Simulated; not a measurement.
Consider the following.

```xyz
8
Lattice="3.9672 0.0000 0.0000 0.0000 3.9685 5.6136 0.0000 -3.9685 5.6136" Properties=species:S:1:pos:R:3 pbc="T T T"
P      1.9836     0.0000     7.0169
As     0.0000     1.9825     4.2100
As     0.0000    -1.9825     4.2100
As     1.9836     0.0000     1.4057
Ga     0.0000     0.0000    11.2240
Ga     1.9836     1.9449     8.3959
Ga     1.9836    -1.9449     8.3959
Ga     0.0000     0.0000     5.6638
```

No spin polarisation.

All numbers come from r2SCAN (plane waves to 500 eV, PAW, no SOC). k-mesh 8×5×5 (Γ-centred); smearing 0.05 eV (Fermi–Dirac).

**Question.** Predict the electron mass and gap character.

**Answer.** Electron mass: 0.074 mₑ along x, 0.078 mₑ along y, 0.076 mₑ along z (Cartesian axes, at Γ)
Gap character (in this cell's own zone, which can be folded): direct at Γ

Each cell is one ordered arrangement of few atoms, which overstates ordering effects compared with a random alloy. Masses are band curvatures over ±0.01 Å⁻¹ around the edge. No phonon test of stability was made. The cell was made from GaAs by this change: x(P) = 0.25, 8 atoms, Amm2.

The program is an electronic-structure code.
